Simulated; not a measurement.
# A self-consistent single point of Si (Fd-3m, 2 atoms in the cell) with the unnamed code

Method of the run: PBE, PAW files (plane waves; the unnamed code).

The input file:

Unnamed-code input:
```yaml
# Si
crystal:
  lattice:
    - [0.000000, 2.721850, 2.721850]
    - [2.721850, 0.000000, 2.721850]
    - [2.721850, 2.721850, 0.000000]
  atoms:
    - { symbol: Si, position: [0.250000, 0.250000, 0.250000] }
    - { symbol: Si, position: [0.000000, 0.000000, 0.000000] }
basis:
  ecutwfc: 420.0
kpoints:
  mp_grid:
    grid: [5, 5, 5]
hamiltonian:
  xc: pbe
  pseudopotentials:
    paw: { folder: ./paw }
    kind: paw
scf:
  occupations:
    method: fixed
output:
  forces: true
  eigenvalues: true
  stress: true
```

Output (repeated stretches shortened):

```
WARN dft: RAYON_NUM_THREADS=1 ignored (pool sized by the plan → 1); use --threads N
Pseudopotentials: kind: paw
Pseudopotential: Si, paw, valence charge 4
Crystal: 2 atoms, lattice volume = 40.329 Å³
Basis set: ecut = 420 eV, 749 PW (Γ), exchange–correlation on 54×54×54 points (8 copies of the dense FFT grid, shifted against one another)
Bands: 8, of which v1, the nominal top of the filled ones, is band 4 counted from 1 (3 counted from 0)
Symmetry: 48 space group operations
Space group: Fd-3m (ITA 227), of the structure as read, at distance tolerance 3.4e-5 Å
k-points: 10 of 125
Initial density: superposition of atomic densities (chi_scale 0.1, normalization cell)
Initial wavefunctions: pseudopotential atomic-orbital guess
Eigensolver: davidson
Functional: x = pbe(κ = 0.804, μ = 0.2195149727645171), c = pbe(β = 0.06672455060314922)
SCF iter   1: F=—  HF=-1271.741250 eV  |F-HF|=—  |Δ(HF+E_count)|=         —  Δρ=4.68e-2  dr2=8.06e-1  ethr=3.10e-3  ⟨swp⟩=4.5  Hψ=585  notcnv=0  defer=11
all-band conjugate gradients solve this SCF's bands
preconditioner: auto → none
SCF iter   2: F=—  HF=-1271.580161 eV  |F-HF|=—  |Δ(HF+E_count)|=   1.61e-1  Δρ=2.08e-2  dr2=1.39e-1  ethr=3.10e-3  ⟨swp⟩=2.0  Hψ=180  notcnv=0  defer=17
SCF iter   3: F=—  HF=-1271.556859 eV  |F-HF|=—  |Δ(HF+E_count)|=   2.33e-2  Δρ=1.49e-3  dr2=5.72e-4  ethr=1.74e-3  ⟨swp⟩=1.9  Hψ=92  notcnv=0  defer=18
SCF iter   4: F=—  HF=-1271.557242 eV  |F-HF|=—  |Δ(HF+E_count)|=   3.83e-4  Δρ=2.51e-4  dr2=1.38e-5  ethr=7.14e-6  ⟨swp⟩=2.0  Hψ=142  notcnv=0  defer=17
SCF iter   5: F=—  HF=-1271.557240 eV  |F-HF|=—  |Δ(HF+E_count)|=   2.45e-6  Δρ=4.26e-5  dr2=7.13e-7  ethr=1.72e-7  ⟨swp⟩=2.4  Hψ=115  notcnv=0  defer=7
SCF iter   6: F=-1271.557240 eV  HF=-1271.557240 eV  |F-HF|=3.35e-10  |Δ(HF+E_count)|=   6.16e-8  Δρ=6.66e-6  dr2=1.89e-8  ethr=1.25e-9  ⟨swp⟩=7.2  Hψ=546  notcnv=0
SCF 1 converged in 6 iterations: F = -1271.557240 eV  dr2 = 1.89e-8
SCF converged after 6 iterations
Free energy (F): -1271.557240 eV
Harris-Foulkes:  -1271.557240 eV  (|F-HF|=3.35e-10)
Internal energy: -1271.557240 eV  (E = F + TS)
E sigma→0 (E₀):  -1271.557240 eV
Fermi energy:    6.163306 eV
--- Per-component energies (eV) ---
  E_band       = 8.986804
  E_kinetic    = 81.334166
  E_local      = -49.593367  (includes V_loc(G=0)·N_el)
  E_nonlocal   = 45.511659
  E_hartree    = 15.145798
  E_xc         = -112.754412
  E_vxc        = -95.296220  (∫ρ·V_xc dr)
  E_paw        = -1023.215100  (= ΣΔE_a)
  E_vpaw       = -3.260235  (= ΣTr[D̂ρ^β])
  E_aug_tail   = 0.000076  (compensation charges beyond the density's cutoff)
  E_ewald      = -227.986060
  E_smearing   = -0.000000  (= −TS)
  E_closure    = -0.000000  (closes the sum)
  Σ components = -1271.557240   (vs F -1271.557240, Δ=0.00e0)
--- Forces (eV/Å), atoms counted from 1 ---
  atom   1  Si    -0.00000000    -0.00000000     0.00000000
  atom   2  Si     0.00000000    -0.00000000     0.00000000
  max |Σ_I F_I| component: 2.78e-17 eV/Å
--- Stress (GPa, compression-positive) ---
        1.525679      -0.000000      -0.000000
       -0.000000       1.525679       0.000000
        0.000000      -0.000000       1.525679
  P = ⅓ Tr σ = 1.5257 GPa (15.257 kbar)
  The stress holds the Pulay correction. Without it, at fixed plane waves, as pw.x and ABINIT print it: P = 1.5227 GPa
--- Band table (eV; the first three rows and the last of 10) ---
  k-point 0: bands = ["-5.7541", "6.1633", "6.1633", "6.1633", "8.7133", "8.7133", "8.7133", "9.4445"]
  k-point 1: bands = ["-5.2400", "3.1598", "5.5858", "5.5858", "8.3531", "9.5106", "9.5106", "12.1508"]
  k-point 2: bands = ["-3.8872", "-0.0861", "5.0396", "5.0396", "7.7526", "9.5714", "9.5714", "13.9795"]
  k-point 9: bands = ["-2.6233", "-0.3869", "2.2077", "3.1888", "9.5478", "9.9316", "10.5671", "13.9137"]
```

The run converged in 6 iterations.

The starting cell comes from a database of computed structures (which also holds hypothetical and non-ambient phases and stackings), without a prior relaxation at this level. The unnamed code's pressure includes its estimate of the finite-basis (Pulay) stress.
